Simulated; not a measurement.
# A computed series for La2O3: response to strain

Take La2O3 (space group P-3m1, No. 164; a = 3.906 Å, c = 6.040 Å) as the base. Axes: x lies along a and z along c of the hexagonal cell.

Strains are applied to the cell and any free atomic positions relax; under biaxial strain the out-of-plane vector relaxes too.

All numbers come from PBEsol, no SOC.

```json
[
 {"change": "base", "band gap": "3.77 eV", "volume per atom": "15.96 Å³", "gap character": "indirect, on the line H–A → K"},
 {"change": "biaxial strain −3.39 %, plane normal [001], relaxed out of plane", "band gap": "…", "volume per atom": "…", "gap character": "…"},
 {"change": "uniaxial strain ε_zz = +2.17 %", "band gap": "3.78 eV", "volume per atom": "16.31 Å³", "gap character": "indirect, H–A (29 % along) → M"},
 {"change": "uniaxial strain ε_zz = +4.61 %", "band gap": "3.78 eV", "volume per atom": "16.70 Å³", "gap character": "indirect, H–A (29 % along) → M"}
]
```

Complete the table.


- biaxial strain −3.39 %, plane normal [001], relaxed out of plane, band gap: 3.59 eV
- biaxial strain −3.39 %, plane normal [001], relaxed out of plane, volume per atom: 15.55 Å³
- biaxial strain −3.39 %, plane normal [001], relaxed out of plane, gap character: indirect, K → M

No phonon test of stability was made.
